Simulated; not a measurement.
Start of a relaxation of (GaN)4/(InN)5 zinc blende (111) superlattice on InN (GaN and InN held in this type, which need not be the stable form):

```yaml
crystal:
  lattice:
    - [3.57004, 0.00000, 0.00000]
    - [-1.78502, 3.09175, 0.00000]
    - [0.00000, 0.00000, 24.27198]
  atoms:
    - { symbol: Ga, position: [0.00000, 0.00000, 0.00000] }
    - { symbol: N, position: [0.00000, 0.00000, 0.07491] }
    - { symbol: Ga, position: [0.33333, 0.66667, 0.09988] }
    - { symbol: N, position: [0.33333, 0.66667, 0.17479] }
    - { symbol: Ga, position: [0.66667, 0.33333, 0.19976] }
    - { symbol: N, position: [0.66667, 0.33333, 0.27467] }
    - { symbol: Ga, position: [0.00000, 0.00000, 0.29964] }
    - { symbol: N, position: [0.00000, 0.00000, 0.37455] }
    - { symbol: In, position: [0.33333, 0.66667, 0.40458] }
    - { symbol: N, position: [0.33333, 0.66667, 0.49465] }
    - { symbol: In, position: [0.66667, 0.33333, 0.52467] }
    - { symbol: N, position: [0.66667, 0.33333, 0.61474] }
    - { symbol: In, position: [0.00000, 0.00000, 0.64477] }
    - { symbol: N, position: [0.00000, 0.00000, 0.73484] }
    - { symbol: In, position: [0.33333, 0.66667, 0.76486] }
    - { symbol: N, position: [0.33333, 0.66667, 0.85493] }
    - { symbol: In, position: [0.66667, 0.33333, 0.88496] }
    - { symbol: N, position: [0.66667, 0.33333, 0.97503] }
```

Calculation: PBE (plane waves to 420 eV, PAW). No spin–orbit coupling. Its k-point mesh 12×12×2, Fermi–Dirac width 0.01 eV.

Held fixed: cell quantities a, b, angles; free forces relaxed under 0.02 eV/Å.

Problem. What does it relax into, and how much energy is released?

Solution. The energy falls by 0.580 eV, and the end has space group P3m1, which the start had and the run cannot lower.

```yaml
crystal:
  lattice:
    - [3.57004, 0.00000, 0.00000]
    - [-1.78502, 3.09175, 0.00000]
    - [0.00000, 0.00000, 24.68323]
  atoms:
    - { symbol: Ga, position: [0.00000, 0.00000, 0.99389] }
    - { symbol: N, position: [0.00000, 0.00000, 0.07342] }
    - { symbol: Ga, position: [0.33333, 0.66667, 0.09625] }
    - { symbol: N, position: [0.33333, 0.66667, 0.17577] }
    - { symbol: Ga, position: [0.66667, 0.33333, 0.19865] }
    - { symbol: N, position: [0.66667, 0.33333, 0.27818] }
    - { symbol: Ga, position: [0.00000, 0.00000, 0.30099] }
    - { symbol: N, position: [0.00000, 0.00000, 0.37995] }
    - { symbol: In, position: [0.33333, 0.66667, 0.40937] }
    - { symbol: N, position: [0.33333, 0.66667, 0.49764] }
    - { symbol: In, position: [0.66667, 0.33333, 0.52750] }
    - { symbol: N, position: [0.66667, 0.33333, 0.61582] }
    - { symbol: In, position: [0.00000, 0.00000, 0.64567] }
    - { symbol: N, position: [0.00000, 0.00000, 0.73399] }
    - { symbol: In, position: [0.33333, 0.66667, 0.76384] }
    - { symbol: N, position: [0.33333, 0.66667, 0.85212] }
    - { symbol: In, position: [0.66667, 0.33333, 0.88207] }
    - { symbol: N, position: [0.66667, 0.33333, 0.97113] }
```
